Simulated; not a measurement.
Start of a relaxation of (CdS)6/(CdSe)6 wurtzite (0001) superlattice on CdS -1.0%:

```
CELL_PARAMETERS angstrom
      4.15433     0.00000     0.00000
     -2.07716     3.59775     0.00000
      0.00000     0.00000    42.83426
ATOMIC_POSITIONS crystal
  Cd 0.33333 0.66667 0.00000
  S  0.33333 0.66667 0.06037
  Cd 0.66667 0.33333 0.08027
  S  0.66667 0.33333 0.14064
  Cd 0.33333 0.66667 0.16055
  S  0.33333 0.66667 0.22091
  Cd 0.66667 0.33333 0.24082
  S  0.66667 0.33333 0.30118
  Cd 0.33333 0.66667 0.32109
  S  0.33333 0.66667 0.38146
  Cd 0.66667 0.33333 0.40136
  S  0.66667 0.33333 0.46173
  Cd 0.33333 0.66667 0.48164
  Se 0.33333 0.66667 0.54661
  Cd 0.66667 0.33333 0.56803
  Se 0.66667 0.33333 0.63300
  Cd 0.33333 0.66667 0.65443
  Se 0.33333 0.66667 0.71939
  Cd 0.66667 0.33333 0.74082
  Se 0.66667 0.33333 0.80579
  Cd 0.33333 0.66667 0.82721
  Se 0.33333 0.66667 0.89218
  Cd 0.66667 0.33333 0.91361
  Se 0.66667 0.33333 0.97857
```

These are PBE (plane waves to 420 eV, PAW) values and carry that method's errors. Scalar-relativistic, without spin–orbit coupling. Its k-point mesh 9×9×1, Fermi–Dirac width 0.01 eV.

Held fixed: cell quantities a, b, angles; free forces relaxed under 0.02 eV/Å.

Task: What does it relax into, and how much energy is released?

Result: The energy falls by 0.319 eV, and the end has space group P3m1, which the start had and the run cannot lower.

```
CELL_PARAMETERS angstrom
      4.15433     0.00000     0.00000
     -2.07716     3.59775     0.00000
      0.00000     0.00000    43.09011
ATOMIC_POSITIONS crystal
  Cd 0.33333 0.66667 0.00205
  S  0.33333 0.66667 0.06124
  Cd 0.66667 0.33333 0.08183
  S  0.66667 0.33333 0.14122
  Cd 0.33333 0.66667 0.16180
  S  0.33333 0.66667 0.22119
  Cd 0.66667 0.33333 0.24177
  S  0.66667 0.33333 0.30116
  Cd 0.33333 0.66667 0.32174
  S  0.33333 0.66667 0.38112
  Cd 0.66667 0.33333 0.40171
  S  0.66667 0.33333 0.46111
  Cd 0.33333 0.66667 0.48168
  Se 0.33333 0.66667 0.54364
  Cd 0.66667 0.33333 0.56858
  Se 0.66667 0.33333 0.63033
  Cd 0.33333 0.66667 0.65527
  Se 0.33333 0.66667 0.71702
  Cd 0.66667 0.33333 0.74197
  Se 0.66667 0.33333 0.80371
  Cd 0.33333 0.66667 0.82866
  Se 0.33333 0.66667 0.89041
  Cd 0.66667 0.33333 0.91535
  Se 0.66667 0.33333 0.97709
```
